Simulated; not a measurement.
Point defects in KNbO3

Start from a 20-atom supercell of KNbO$_{3}$ in the cubic perovskite structure (space group Pm-3m, No. 221; a = 3.986 Å) at its relaxed geometry.

One neutral defect a cell, atoms relaxed at fixed cell.

Computed with PBEsol, without spin-orbit coupling.

```csv
case,gap of the supercell,pressure,largest displacement of a host atom from its site in the perfect cell
perfect supercell,1.53 eV,0.0 GPa,–
"O interstitial (started 1.73 Å from the nearest host atom), symmetric start",0.78 eV,9.1 GPa,0.47 Å
Na on a K site,1.86 eV,0.3 GPa,0.17 Å
"Re on a Nb site, symmetric start",zero,-3.7 GPa,0.06 Å
"Mo on a Nb site, symmetric start",zero,-2.7 GPa,0.04 Å
K on a Nb site (antisite),0.14 eV,13.6 GPa,1.63 Å
```

The magnetic state is the one reached from the starting moments; the real material's order can differ, and small cells can't hold many antiferromagnetic ones. In so small a cell the defect repeats every few ångströms: this is an ordered compound, not a dilute defect. The mesh was chosen for an insulator and is coarse for the gapless case. Defects with a symmetric start kept the site's symmetry and may sit on a saddle; the others started slightly shaken. Seeded moments were not kept for Na on a K site, Re on a Nb site and Mo on a Nb site. No Hubbard U is applied, and correlation can decide whether such a compound is a metal. A gap here joins edges of opposite spin (a spin-flip gap). Many cubic perovskites are stable only at high temperature; tilts and polar distortions were not tested. This is not the structure that KNbO3 has at room temperature and ambient pressure.
